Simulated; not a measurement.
Surface energy of the (100) surface of Ti3AlC in its 1x1 cell (cut with top plane Al + Ti, bottom plane C + 2 Ti), outermost plane spacing 2.09 Å in the ideal cut, worked from total energies, which count from the potentials' own zero.

These are PBE (plane waves to 420 eV, PAW) values and carry that method's errors.

Slab: 15 atoms, C3Al3Ti9, 10.4 Å thick at the start (thin: gaps and levels are the slab's own); k 9x9x1, smearing 0.1 eV, dipole-corrected; all atoms relaxed; held to the start's symmetry, so lower structures may exist; no spin, no spin-orbit, no U.

```
quantity                                                 value
----------------------------------------------  --------------
slab, C3Al3Ti9                                  -24867.1711 eV
bulk cell, CAlTi3, on the slab's in-plane mesh   -8290.4638 eV
area of one face                                     17.464 Å²
```

What surface energy follows, as the mean over the slab's two faces?

the slab holds N = 3 bulk cells, so E(slab) − N·E(bulk) = 4.220 eV. Divided by 2A = 34.93 Å² this is 120.8 meV/Å², and with 1 eV/Å² = 16.02 J/m², γ = 1.94 J/m².
